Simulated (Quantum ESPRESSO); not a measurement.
Quantum ESPRESSO run on KCaHfBiO₆ (F-43m, 10 atoms in the cell): self-consistent single point

Method: PBEsol, PseudoDojo standard norm-conserving (PBESOL) pseudopotentials (plane waves; Quantum ESPRESSO).

Input as run:

```fortran
&CONTROL
 calculation = 'scf'
 prefix = 'pwscf'
 outdir = './work'
 pseudo_dir = './'
 tprnfor = .true.
 tstress = .true.
/
&SYSTEM
 ibrav = 0
 nat = 10
 ntyp = 5
 ecutwfc = 85
 occupations = 'fixed'
 nbnd = 49
/
&ELECTRONS
 conv_thr = 1.0d-9
 mixing_beta = 0.7
/
ATOMIC_SPECIES
K     39.0983  K.upf
Ca    40.0780  Ca.upf
Hf   178.4900  Hf.upf
Bi   208.9804  Bi.upf
O     15.9990  O.upf
ATOMIC_POSITIONS {bohr}
K     3.9337200414    3.9337200414    3.9337200414
Ca   11.8011601243   11.8011601243   11.8011601243
Hf    7.8674400829    7.8674400829    7.8674400829
Bi    0.0000000000    0.0000000000    0.0000000000
O     3.9749454275    7.8674400829    7.8674400829
O     7.8674400829   11.7599347383    7.8674400829
O    11.7599347383    7.8674400829    7.8674400829
O     7.8674400829    3.9749454275    7.8674400829
O     7.8674400829    7.8674400829   11.7599347383
O     7.8674400829    7.8674400829    3.9749454275
K_POINTS {automatic}
5 5 5  0 0 0
CELL_PARAMETERS {angstrom}
   0.0000000000     4.1632700000     4.1632700000
   4.1632700000     0.0000000000     4.1632700000
   4.1632700000     4.1632700000     0.0000000000
```

Output, abridged:

```
     Message from routine setup:
     using ibrav=0 with symmetry is DISCOURAGED, use correct ibrav instead
     G-vector sticks info
     --------------------
     sticks:   dense  smooth     PW     G-vecs:    dense   smooth      PW
     Sum        2905    2905    805               103379   103379   15065

     bravais-lattice index     =            0
     lattice parameter (alat)  =      11.1262  a.u.
     unit-cell volume          =     973.9358 (a.u.)^3
     number of atoms/cell      =           10
     number of atomic types    =            5
     number of electrons       =        82.00
     number of Kohn-Sham states=           49
     kinetic-energy cutoff     =      85.0000  Ry
     charge density cutoff     =     340.0000  Ry
     scf convergence threshold =      1.0E-09
     mixing beta               =       0.7000
     number of iterations used =            8  plain     mixing
     Exchange-correlation= PBESOL
                           (   1   4  10   8   0   0   0)

     crystal axes: (cart. coord. in units of alat)
               a(1) = (   0.000000   0.707107   0.707107 )
               a(2) = (   0.707107   0.000000   0.707107 )
               a(3) = (   0.707107   0.707107   0.000000 )

     reciprocal axes: (cart. coord. in units 2 pi/alat)
               b(1) = ( -0.707107  0.707107  0.707107 )
               b(2) = (  0.707107 -0.707107  0.707107 )
               b(3) = (  0.707107  0.707107 -0.707107 )

     ./K.upf
     Pseudo is Norm-conserving + core correction, Zval =  9.0
     Using radial grid of 2250 points,  6 beta functions with:

     ./Ca.upf
     Pseudo is Norm-conserving + core correction, Zval = 10.0
     Using radial grid of 1746 points,  6 beta functions with:

     ./Hf.upf
     Pseudo is Norm-conserving + core correction, Zval = 12.0
     Using radial grid of 1656 points,  8 beta functions with:

     ./Bi.upf
     Pseudo is Norm-conserving + core correction, Zval = 15.0
     Using radial grid of 1474 points,  8 beta functions with:

     ./O.upf
     Pseudo is Norm-conserving + core correction, Zval =  6.0
     Using radial grid of  936 points,  5 beta functions with:

     atomic species   valence    mass     pseudopotential
     K                 9.00    39.09830     K ( 1.00)
     Ca               10.00    40.07800     Ca( 1.00)
     Hf               12.00   178.49000     Hf( 1.00)
     Bi               15.00   208.98040     Bi( 1.00)
     O                 6.00    15.99900     O ( 1.00)

     24 Sym. Ops. (no inversion) found

   Cartesian axes

     site n.     atom                  positions (alat units)
         1        K      tau(   1) = (   0.3535534   0.3535534   0.3535534  )
         2        Ca     tau(   2) = (   1.0606602   1.0606602   1.0606602  )
         3        Hf     tau(   3) = (   0.7071068   0.7071068   0.7071068  )
         4        Bi     tau(   4) = (   0.0000000   0.0000000   0.0000000  )
         5        O      tau(   5) = (   0.3572586   0.7071068   0.7071068  )
         6        O      tau(   6) = (   0.7071068   1.0569549   0.7071068  )
         7        O      tau(   7) = (   1.0569549   0.7071068   0.7071068  )
         8        O      tau(   8) = (   0.7071068   0.3572586   0.7071068  )
         9        O      tau(   9) = (   0.7071068   0.7071068   1.0569549  )
        10        O      tau(  10) = (   0.7071068   0.7071068   0.3572586  )

     number of k points=    10
                       cart. coord. in units 2pi/alat
        k(    1) = (   0.0000000   0.0000000   0.0000000), wk =   0.0160000
        k(    2) = (   0.1414214   0.1414214  -0.1414214), wk =   0.1280000
        k(    3) = (   0.2828427   0.2828427  -0.2828427), wk =   0.1280000
        k(    4) = (   0.2828427   0.0000000   0.0000000), wk =   0.0960000
        k(    5) = (   0.4242641   0.1414214  -0.1414214), wk =   0.3840000
        k(    6) = (  -0.1414214  -0.4242641   0.4242641), wk =   0.3840000
        k(    7) = (   0.0000000  -0.2828427   0.2828427), wk =   0.1920000
        k(    8) = (   0.5656854   0.0000000   0.0000000), wk =   0.0960000
        k(    9) = (   0.0000000  -0.5656854   0.5656854), wk =   0.1920000
        k(   10) = (  -0.1414214  -0.4242641   0.7071068), wk =   0.3840000

     Dense  grid:   103379 G-vectors     FFT dimensions: (  72,  72,  72)

     Initial potential from superposition of free atoms

     starting charge      81.9739, renormalised to      82.0000

     Self-consistent Calculation

     iteration #  1     ecut=    85.00 Ry     beta= 0.70
     Davidson diagonalization with overlap
     ethr =  1.00E-02,  avg # of iterations =  5.5

     total energy              =    -610.55274321 Ry
     estimated scf accuracy    <       2.62764610 Ry

     iteration #  2     ecut=    85.00 Ry     beta= 0.70
     Davidson diagonalization with overlap
     ethr =  3.20E-03,  avg # of iterations =  5.3

     total energy              =    -611.10312543 Ry
     estimated scf accuracy    <       3.94456560 Ry

     iteration #  3     ecut=    85.00 Ry     beta= 0.70
     Davidson diagonalization with overlap
     ethr =  3.20E-03,  avg # of iterations =  2.0

     total energy              =    -611.85029853 Ry
     estimated scf accuracy    <       0.02728025 Ry

   [... 6 blocks of this kind left out ...]

     iteration # 10     ecut=    85.00 Ry     beta= 0.70
     Davidson diagonalization with overlap
     ethr =  2.70E-10,  avg # of iterations =  4.9

     total energy              =    -611.87525312 Ry
     estimated scf accuracy    <       0.00000002 Ry

     iteration # 11     ecut=    85.00 Ry     beta= 0.70
     Davidson diagonalization with overlap
     ethr =  2.10E-11,  avg # of iterations =  2.6

     End of self-consistent calculation

          k = 0.0000 0.0000 0.0000 ( 12939 PWs)   bands (ev):

   -52.4348 -32.2439 -21.2755 -21.2755 -21.2755 -19.4341 -14.4094 -14.4094
   -13.9506 -13.9506 -13.9506 -13.2571 -13.2571 -13.2571 -10.0578  -8.2957
    -8.2957  -8.2957  -7.8302  -7.8302  -3.1248  -3.1248  -3.1248  -1.6721
     3.8303   3.8303   3.8303   4.7164   4.7164   4.7164   4.9787   4.9787
     6.7622   6.7622   6.7622   6.8659   6.8659   6.8659   7.7268   7.7268
     7.7268   8.9882  12.3355  12.3355  12.3355  12.5155  12.6437  12.6440
    13.7298

          k = 0.1414 0.1414-0.1414 ( 12903 PWs)   bands (ev):

   -52.4348 -32.2438 -21.2763 -21.2757 -21.2757 -19.4331 -14.4061 -14.4061
   -13.9501 -13.9501 -13.9489 -13.2651 -13.2582 -13.2582  -9.9398  -8.4947
    -8.4787  -8.4787  -7.6237  -7.6237  -3.1093  -3.1093  -3.0734  -1.3818
     3.4274   3.4274   3.4347   4.7036   4.7665   4.7665   5.4870   5.4870
     6.3072   6.5189   6.5189   6.8402   6.9396   6.9396   7.5171   7.5171
     7.6314   9.6463  12.4207  12.4896  12.4896  12.8829  12.8830  12.9096
    13.8027

   [... 8 blocks of this kind left out ...]

     highest occupied, lowest unoccupied level (ev):     7.7268    8.9882

!    total energy              =    -611.87525312 Ry
     estimated scf accuracy    <          3.1E-11 Ry

     The total energy is the sum of the following terms:
     one-electron contribution =    -172.10790218 Ry
     hartree contribution      =     130.59962252 Ry
     xc contribution           =    -147.68176770 Ry
     ewald contribution        =    -422.68520577 Ry

     convergence has been achieved in  11 iterations

     Forces acting on atoms (cartesian axes, Ry/au):

     atom    1 type  1   force =     0.00000000   -0.00000000    0.00000000
     atom    2 type  2   force =     0.00000000    0.00000000    0.00000000
     atom    3 type  3   force =     0.00000000    0.00000000    0.00000000
     atom    4 type  4   force =     0.00000000    0.00000000   -0.00000000
     atom    5 type  5   force =    -0.00572984    0.00000000   -0.00000000
     atom    6 type  5   force =    -0.00000000    0.00572984    0.00000000
     atom    7 type  5   force =     0.00572984    0.00000000   -0.00000000
     atom    8 type  5   force =    -0.00000000   -0.00572984    0.00000000
     atom    9 type  5   force =    -0.00000000    0.00000000    0.00572984
     atom   10 type  5   force =     0.00000000   -0.00000000   -0.00572984

     Total force =     0.014035     Total SCF correction =     0.000019

          total   stress  (Ry/bohr**3)                   (kbar)     P=      -58.23
  -0.00039581  -0.00000000   0.00000000          -58.23       -0.00        0.00
  -0.00000000  -0.00039581   0.00000000           -0.00      -58.23        0.00
   0.00000000   0.00000000  -0.00039581            0.00        0.00      -58.23

   JOB DONE.
```

The run converged in 11 iterations.

The starting cell comes from a database of computed structures (which also holds hypothetical and non-ambient phases and stackings), without a prior relaxation at this level. Spin-orbit coupling is off. With a pressure of about -6 GPa the cell is away from its equilibrium volume at this level.

Cost on one core of a shared machine: roughly 5 min.
